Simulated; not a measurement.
**Response to strain in Au**

Consider Au in the fcc (Cu type) structure (space group Fm-3m, No. 225; a = 4.158 Å; relaxed with 0.1 eV smearing). Axes: x, y, z lie along the cube axes.

Strains are applied to the cell and any free atomic positions relax; under biaxial strain the out-of-plane vector relaxes too.

Computed with PBE, spin-orbit coupling left out.

Candidates:
(a) biaxial strain −1.67 %, plane normal [111], relaxed out of plane
(b) biaxial strain −1.25 %, plane normal [111], relaxed out of plane
(c) biaxial strain +1.25 %, plane normal [111], relaxed out of plane
(d) biaxial strain +2.08 %, plane normal [111], relaxed out of plane
(e) biaxial strain +2.50 %, plane normal [111], relaxed out of plane

Notes on the quantities. in-plane stress: mean in-plane stress (compression positive).

### Question
Order them by in-plane stress, highest first.

### Answer
(a) biaxial strain −1.67 %, plane normal [111], relaxed out of plane (+2.4 GPa), (b) biaxial strain −1.25 %, plane normal [111], relaxed out of plane (+1.6 GPa), (c) biaxial strain +1.25 %, plane normal [111], relaxed out of plane (-1.2 GPa), (d) biaxial strain +2.08 %, plane normal [111], relaxed out of plane (-1.9 GPa), (e) biaxial strain +2.50 %, plane normal [111], relaxed out of plane (-2.2 GPa)

Whether these cells are dynamically stable was not tested.
